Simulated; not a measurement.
Surface energy of the (111) surface of NiAl in its 1x1 cell (cut with top plane Ni, bottom plane Al), outermost plane spacing 0.83 Å in the ideal cut, worked from total energies, which count from the potentials' own zero.

These are r2SCAN, at the PBE geometry (plane waves to 500 eV, PAW) values and carry that method's errors.

Model: 14-atom slab, Al7Ni7, 10.9 Å thick at the start, 11x11x1 mesh, Fermi-Dirac 0.1 eV, dipole correction, single point; on the structure that PBE left under its start's symmetry; no spin (magnetic order not tried), no spin-orbit, no U.

| quantity | value |
|---|---|
| slab, Al7Ni7 | -44705.2078 eV |
| bulk cell, AlNi, on the slab's in-plane mesh | -6387.0395 eV |
| area of one face | 14.490 Å² |

Problem. What surface energy follows, as the mean over the slab's two faces?

Solution. the slab holds N = 7 bulk cells, so E(slab) − N·E(bulk) = 4.069 eV. Divided by 2A = 28.98 Å² this is 140.4 meV/Å², and with 1 eV/Å² = 16.02 J/m², γ = 2.25 J/m².
